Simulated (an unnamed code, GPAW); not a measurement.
An unnamed-code input for a self-consistent single point of LuNi2Ge2 (I4/mmm, 5 atoms in the cell) (DFT, LDA (PW92), plane waves, PAW files made with PBE):

Unnamed-code input:
```yaml
crystal:
  lattice:
    - [-1.980604, 1.980604, 4.805602]
    - [1.980604, -1.980604, 4.805602]
    - [1.980604, 1.980604, -4.805602]
  atoms:
    - { symbol: Lu, position: [0.000000, 0.000000, 0.000000] }
    - { symbol: Ni, position: [0.250000, 0.750000, 0.500000] }
    - { symbol: Ni, position: [0.750000, 0.250000, 0.500000] }
    - { symbol: Ge, position: [0.627090, 0.627090, 0.000000] }
    - { symbol: Ge, position: [0.372910, 0.372910, 0.000000] }
kpoints:
  mp_grid: { grid: [7, 7, 7] }
hamiltonian:
  xc: lda
  pseudopotentials: { paw: { folder: ./paw }, kind: paw }
scf:
  occupations: { method: fermi_dirac, width: 0.1 }
output:
  forces: true
  eigenvalues: true
  stress: true
```

Question: Write the same calculation as an input for GPAW.

Answer: One input that does it (others would too):

```python
from ase import Atoms
from ase.units import GPa
from gpaw import GPAW

atoms = Atoms(['Lu', 'Ni', 'Ni', 'Ge', 'Ge'],
              cell=[[-1.980604, 1.980604, 4.805602],
                    [1.980604, -1.980604, 4.805602],
                    [1.980604, 1.980604, -4.805602]],
              scaled_positions=[[0.000000, 0.000000, 0.000000],
                                [0.250000, 0.750000, 0.500000],
                                [0.750000, 0.250000, 0.500000],
                                [0.627090, 0.627090, 0.000000],
                                [0.372910, 0.372910, 0.000000]],
              pbc=True)

calc = GPAW(mode={'name': 'pw', 'ecut': 850},
            xc='LDA',
            kpts=(7, 7, 7),
            occupations={'name': 'fermi-dirac', 'width': 0.1},
            nbands=-9,
            convergence={'density': 1e-05},
            symmetry={'symmorphic': False, 'tolerance': 0.0005},
            maxiter=100)

atoms.calc = calc

energy = atoms.get_potential_energy()
print('Energy (eV):', round(energy, 6))
forces = atoms.get_forces()
print('Forces (eV/Ang):')
print(forces.round(5))
stress = atoms.get_stress()
print('Stress (GPa, Voigt):', (stress / GPa).round(4))
```

Basis settings and potentials, where a program has them, do not carry over. This input uses DFT LDA (Perdew-Wang 92), plane waves, GPAW PAW datasets LDA (gpaw-data 1.0.1). LDA parametrisations can differ slightly between programs.

The starting cell comes from a database of computed structures (which also holds hypothetical and non-ambient phases and stackings), without a prior relaxation at this level. Its lattice was rescaled by a random factor within 2.5 % of one. For this run, on top of that: lattice scaled by 0.98.
